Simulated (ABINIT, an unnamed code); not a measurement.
An ABINIT input for a self-consistent single point of Ba (Cmcm, 2 atoms in the cell) (DFT, PBEsol, plane waves, norm-conserving pseudopotentials (PseudoDojo nc-sr-04 PBEsol standard)):

```
# Ba, PseudoDojo nc-sr-04 PBEsol standard
pp_dirpath "./"
pseudos "Ba.upf"
acell 3*1.0 Angstrom
rprim
         2.1133560000   -3.8338380000    0.0000000000
         2.1133560000    3.8338380000    0.0000000000
         0.0000000000    0.0000000000    7.1238830000
natom 2
ntypat 1
znucl 56
typat 1 1
xcart
         3.9936640438   -2.1676752248   10.0966408604
         3.9936640438    2.1676752248    3.3655469535
ecut 762 eV
ixc -116133
occopt 7
tsmear 0.00999582
nband 15
kptopt 1
ngkpt 6 6 3
nshiftk 1
shiftk 0 0 0
nstep 50
toldfe 1.0e-09
prtwf 0
prtden 0
```

### Question
Translate this input to the unnamed code.

### Answer
This is the input that was run; spellings and numerical settings could be chosen otherwise.

Unnamed-code input:
```yaml
# Ba
crystal:
  lattice:
    - [2.11335600, -3.83383800, 0.00000000]
    - [2.11335600, 3.83383800, 0.00000000]
    - [0.00000000, 0.00000000, 7.12388300]
  atoms:
    - { symbol: Ba, position_ang: [2.11335600, -1.14708433, 5.34291225] }
    - { symbol: Ba, position_ang: [2.11335600, 1.14708433, 1.78097075] }
kpoints:
  mp_grid: { grid: [6, 6, 3] }
hamiltonian:
  xc: pbesol
  pseudopotentials: { paw: { folder: ./paw }, kind: paw }
scf:
  occupations: { method: gaussian, width: 0.272 eV }
output:
  forces: true
  eigenvalues: true
  stress: true
```

Basis, cutoffs, solver keys and any potentials are the target program's own. This input uses DFT, PBEsol, plane waves, PAW files made with PBE.

The starting cell comes from a database of computed structures (which also holds hypothetical and non-ambient phases and stackings), without a prior relaxation at this level. Its lattice was rescaled by a random factor within 2.5 % of one. For this run, on top of that: lattice scaled by 0.98.
